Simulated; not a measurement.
# GeS2 (I-42d, No. 122; start mp-7582): properties by level of theory

```csv
level (code),equilibrium lattice constant a (Å),c axis length (Å)
LDA,5.371,9.158
PBE,5.802,9.098
PBE-D3(BJ),5.457,9.282
PBE-D4,5.430,9.317
```

Caveats: the relaxation could not lower the start's symmetry, so the cell can be a saddle point above a distorted one (LDA, PBE, PBE-D3(BJ), PBE-D4). The program's density-functional and Hartree–Fock values are scalar-relativistic unless marked +SOC, with PAW data made under PBE.

Static lattice: no zero-point or thermal effects.

A start named mp-… is a Materials Project structure, which can be a computed phase never made.

The program is a code for electronic structure.
